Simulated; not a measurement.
Take Zn in the hcp (Mg type) structure (space group P6_3/mmc, No. 194) as the base.

```
Zn
1.0
    2.62263     0.00000     0.00000
   -1.31132     2.27126     0.00000
    0.00000     0.00000     5.18869
Zn
2
Direct
  0.33333   0.66667   0.75000
  0.66667   0.33333   0.25000
```

Cartesian axes are those of the cell as printed.

Level of theory: PBE/PAW, spin-orbit coupling left out.

One change was made to it. Results:

The excess energy per area of both faces (slab less bulk energy over the cell's area: twice a surface energy) amounts to 0.6 J/m² (uncertain by up to 0.1 J/m²); the shortest interatomic distance stays 262.3 pm, as it lies in the plane, where the cell was held at the bulk's; the layer's space group (with vacuum) comes out as P-3m1 (No. 164).

Q: What was done to the base?
A. 4 layers
B. 3 layers
C. 1 layer
D. 5 layers

A: A, 4 layers: a (0001) slab with its atoms relaxed. For comparison, the excess energy per area of both faces in the other runs: 3 layers gives 0.6 J/m²; 5 layers gives 0.7 J/m²; 1 layer gives 0.86 J/m².

Slab and bulk use different k-meshes, which limits the precision of the excess energy. No symmetry-breaking start was tried, so stability is untested.
